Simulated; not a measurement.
(AlN)5/(GaN)1 wurtzite (0001) superlattice on AlN

A (0001) superlattice of 5 layers of AlN and 1 of GaN (both in the wurtzite type), in-plane lattice that of AlN; the cell holds Al5N6Ga1.

Levels used, each named beside its values: PBE (plane waves to 420 eV, PAW); HSE06 (plane waves to 420 eV, PAW). Geometries and values that name no level are of the first. Spin–orbit coupling is left out; PBE gaps are too small against experiment. Its k-point mesh 9×9×2, Fermi–Dirac width 0.01 eV. HSE06 ran on meshes of its own (6×6×1); its edges and gaps are taken over the mesh and over extra points off it, mostly where PBE has its edges.

* **period**: 15.22 Å
* **in-plane lattice vector**: 3.130 Å
* **strain of bulk GaN held on this lattice, in plane and along the normal**: -2.73 %, then +1.25 %
* **PBE gap of the superlattice over the mesh and listed points off it**: 3.31 eV
* **HSE06 gap of the superlattice over the mesh and listed points off it**: 4.63 eV

```yaml
crystal:
  lattice:
    - [3.13020, 0.00000, 0.00000]
    - [-1.56510, 2.71083, 0.00000]
    - [0.00000, 0.00000, 15.21655]
  atoms:
    - { symbol: Al, position: [0.33333, 0.66667, 0.99860] }
    - { symbol: N, position: [0.33333, 0.66667, 0.12429] }
    - { symbol: Al, position: [0.66667, 0.33333, 0.16373] }
    - { symbol: N, position: [0.66667, 0.33333, 0.28933] }
    - { symbol: Al, position: [0.33333, 0.66667, 0.32875] }
    - { symbol: N, position: [0.33333, 0.66667, 0.45435] }
    - { symbol: Al, position: [0.66667, 0.33333, 0.49378] }
    - { symbol: N, position: [0.66667, 0.33333, 0.61938] }
    - { symbol: Al, position: [0.33333, 0.66667, 0.65866] }
    - { symbol: N, position: [0.33333, 0.66667, 0.78423] }
    - { symbol: Ga, position: [0.66667, 0.33333, 0.82933] }
    - { symbol: N, position: [0.66667, 0.33333, 0.95985] }
```
